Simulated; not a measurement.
Polytypes of AlN

Each stacking of close-packed layers was relaxed in full (another structure type may lie lower); h and c name layers with hexagonal and cubic neighbours, and n counts the layers along c. The k-point meshes leave errors of the order of half a meV per atom in these differences.

The numbers are results of PBE (plane waves to 420 eV, PAW), not measurements. Scalar-relativistic, without spin–orbit coupling; PBE gaps are too small against experiment.

```
polytype (h, c layers)  hexagonality (%)  space group  a (Å)  c/(n a)  E − E(3C), PBE (meV/atom)  PBE gap (eV)  HSE06 gap (eV)
----------------------  ----------------  -----------  -----  -------  -------------------------  ------------  --------------
18R (hccchc)                          33          R3m  3.118   0.8124                       -6.7             –               –
15R (hcchc)                           40          R3m  3.119   0.8115                       -8.1             –               –
12R (hcch)                            50          R3m  3.121   0.8102                      -10.1          3.88               –
7H (hcchhch)                          57         P3m1  3.122   0.8090                      -11.6             –               –
24R (hcchhhhh)                        75          R3m  3.125   0.8061                          ?             –               –
10H (hchhhhhchh)                      80         P3m1  3.126   0.8053                      -16.7             –               –
15R (hchhh)                           80          R3m  3.126   0.8053                      -16.7             –               –
```

Complete the blanks.


- 24R (hcchhhhh), E − E(3C), PBE (meV/atom): -15.5
